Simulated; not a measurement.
Antifluorite Rb2S, treated with PBE0 (plane waves, PAW).

Run with plane-wave cutoff 460 eV, 6×6×6 k mesh, Fermi–Dirac smearing 0.01 eV, scalar-relativistic PAW data made under PBE.

The cell is scaled about its equilibrium volume:

```json
[
 {"V (Å³/atom)": "37.200", "P (GPa)": "1.00", "direct gap at Γ (eV)": "4.185", "smallest gap on the k mesh (eV)": "3.734"},
 {"V (Å³/atom)": "37.840", "P (GPa)": "0.65", "direct gap at Γ (eV)": "4.118", "smallest gap on the k mesh (eV)": "3.692"},
 {"V (Å³/atom)": "39.158", "P (GPa)": "0.02", "direct gap at Γ (eV)": "3.986", "smallest gap on the k mesh (eV)": "3.608"},
 {"V (Å³/atom)": "40.137", "P (GPa)": "-0.38", "direct gap at Γ (eV)": "3.894", "smallest gap on the k mesh (eV)": "3.547"},
 {"V (Å³/atom)": "41.116", "P (GPa)": "-0.73", "direct gap at Γ (eV)": "3.806", "smallest gap on the k mesh (eV)": "3.488"}
]
```

The fundamental gap (3.61 eV at the equilibrium volume, on the SCF mesh) lies elsewhere than Γ–Γ.

Note: the volume lies 5 % above that of the published cell.

Spin–orbit coupling is not included.
